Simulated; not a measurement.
Cost and result by functional for the adsorption energy of NH3 on monolayer 1H MoS2, one in a 3x3 cell, started at the site 'top S', in the program (plane waves, PAW). Single points on the PBE structure, on one kind of machine; costs are rough ratios of the slab run's core time (references not counted) to the cheapest single point. r2SCAN's cost holds its higher cutoff (500 against 420 eV). Differences are taken against HSE06 for comparison alone: no measured value is at hand, so the table doesn't rank accuracy. All levels ran on the same k-mesh.

Host crystal: monolayer 1H MoS2, with a band gap (PBE, scalar-relativistic without spin-orbit coupling).

Model: 31-atom slab, 2x2x1 mesh, Fermi-Dirac 0.01 eV, dipole correction, 1 atoms held, the rest relaxed; no symmetry held; no spin, no spin-orbit, no U, no dispersion correction. At the end no host atom lies within bonding distance. In PBE it is, or lies within 0.03 eV of, the lowest of the starts that converged. These notes are the PBE run's. Adsorption energies are against NH3(g). A negative adsorption energy means that the adsorbate is more stable on the surface than in its reference.

| functional | relative cost | adsorption energy (eV) | less HSE06 (eV) |
|---|---|---|---|
| RPBE | 1 | 0.00 | 0.00 |
| r2SCAN | 2 | -0.01 | -0.01 |
| HSE06 | 40 | 0.00 | 0.00 |
| PBE (the relaxed run's value) | – | -0.01 | -0.01 |

The values span 0.01 eV, while the single points' costs differ by a factor of roughly 40. Without a dispersion correction the molecule hardly binds in PBE, and the other functionals were run on that structure. Their agreement near zero therefore doesn't show that they would agree for a molecule held closer to the sheet by dispersion, nor that NH3 doesn't physisorb. Differences are of unrounded values.

The program is a code for electronic structure.
